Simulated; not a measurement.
# Predicting one run from its neighbours: the energy against the cutoff, BAs (R3m, 2 atoms in the cell)

```yaml
crystal:
  lattice:
    - [0.00000, 2.38283, 2.38283]
    - [2.38283, 0.00000, 2.38283]
    - [2.38283, 2.38283, 0.00000]
  atoms:
    - { symbol: B, position: [0.00606, 0.00606, 0.00606] }
    - { symbol: As, position: [0.25000, 0.25000, 0.25000] }
```

Level of theory: PBE (plane waves, PAW).

Base settings: basis.ecutwfc = 420 eV; kpoints.mp_grid.grid = 9 9 9; hamiltonian.xc = pbe; hamiltonian.pseudopotentials = {kind: paw} (the program's default PAW files); scf.occupations.method = fermi_dirac; scf.occupations.width = 0.02 eV.

The last step of the ladder, which sets the zero, is basis.ecutwfc = 1010 eV.

The starting cell has typed, rounded lattice constants, without a prior relaxation at this level. Its lattice was rescaled by up to half a per cent. One atom was moved a little off its site on purpose.

An empirical form for the window shown: the miss falls exponentially with the largest wave vector, which goes as √cutoff: ln(ΔF) = a + b·√cutoff.

| basis.ecutwfc | √cutoff (√eV) | F less the last step's (meV/atom) | ln of it |
|---|---|---|---|
| 230 eV | 15.166 | 885.07 | 6.786 |
| 250 eV | 15.811 | 412.01 | 6.021 |
| 295 eV | 17.176 | 69.51 | 4.241 |
| 335 eV | 18.303 | ? | ? |
| 380 eV | 19.494 | 3.83 | 1.343 |

Fit the line to the 4 rows given and predict the withheld one.

Means: x̄ = 16.912, ȳ = 4.5977. Σ(x − x̄)(y − ȳ) = -13.89 and Σ(x − x̄)² = 11.00, so b = -1.263 and a = ȳ − b·x̄ = 25.958; ΔF halves for each 0.55 in √cutoff. The largest residual of the fitted rows is 0.032. At x = 18.303 the line gives 2.841, that is 17.1 meV/atom. The run gave 17.46 meV/atom, a miss of 0.36 meV/atom (2 %). The table is a window of a longer ladder. The rows were chosen because the form fits them, the withheld one included, so this shows the method and is no test of the form.

Left out of this page: 10 runs of the series outside the window shown, repeating another row's setting, or not comparable.

Keys are those of the program.
